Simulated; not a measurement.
Data:

Host crystal: anatase TiO2, with a band gap (PBE, scalar-relativistic without spin-orbit coupling).

End structure of CH4 on the 1x1 (101) surface of anatase TiO2 (cut with top plane O), one in a 2x1 cell, started at the site 'top O #2':

```xyz
41
Lattice="7.5975 0.0000 0.0000 1.8994 5.2090 0.0000 0.0000 0.0000 28.5000" Properties=species:S:1:pos:R:3 pbc="T T T"
O      1.8994     2.2734     9.5548
O      5.6981     2.2734     9.5548
Ti     1.8994     3.8696    10.4672
Ti     5.6981     3.8696    10.4672
O      3.7988     4.3968    10.2347
O      7.5975     4.3968    10.2347
O      3.7988     0.6610    10.9426
O      7.5975     0.6610    10.9426
Ti     1.8994     1.0646    10.9433
Ti     5.6981     1.0646    10.9433
O      1.8994     2.8956    11.9562
O      5.6981     2.8956    11.9562
O      1.8994     0.6402    13.0347
O      5.6981     0.6402    13.0347
Ti     1.9000     2.3814    13.9495
Ti     5.6981     2.3837    13.9515
O      3.7989     2.7984    13.9856
O      7.5990     2.8001    13.9832
O      1.9008     4.3181    14.4753
O      5.6983     4.3185    14.4734
Ti     3.7998     4.7229    14.5237
Ti     7.5998     4.7235    14.5178
O      1.8994     1.2771    15.4509
O      5.7012     1.2814    15.4505
O      3.8022     4.2212    16.4997
O      7.5960     4.2307    16.4865
Ti     1.9007     0.8526    17.4987
Ti     5.6972     0.8518    17.5010
O      3.8002     1.2490    17.5121
O      7.5983     1.2449    17.5132
O      1.8971     2.7310    18.1871
O      5.7037     2.7290    18.1940
Ti     3.8001     3.2510    17.9935
Ti     7.5993     3.2504    17.9691
O      3.8007     4.8500    18.8945
O      7.5992     4.8384    18.8886
C      3.7115     1.9986    21.0387
H      4.7036     2.2052    20.6187
H      3.0339     2.8410    20.8528
H      3.3059     1.0807    20.6014
H      3.8190     1.8716    22.1218
```

Set-up: 41 atoms, 9.4 Å thick at the start under the adsorbate (thin: gaps and levels are the slab's own); mesh 3x4x1; 0.01 eV smearing; dipole correction on; 14 atoms held, the rest relaxed; no symmetry held; no spin, no spin-orbit, no U. At the end no host atom lies within bonding distance. In D3-corrected PBE it is, or lies within 0.03 eV of, the lowest of the starts that converged.

A negative adsorption energy means that the adsorbate is more stable on the surface than in its reference.

Q: Predict the highest filled level below the top vacuum level from PBE with D3(BJ) dispersion run with an electronic-structure code.

A: 7.24 eV

Q: What adsorption energy against CH4(g) does PBE with D3(BJ) dispersion give?

A: -0.24 eV

Q: Estimate the gap of the slab on its k-mesh that PBE with D3(BJ) dispersion returns for this input.

A: 2.53 eV

Q: What is the computed change of the step from the bottom to the top vacuum level, against the clean slab (PBE with D3(BJ) dispersion)?

A: -0.27 eV
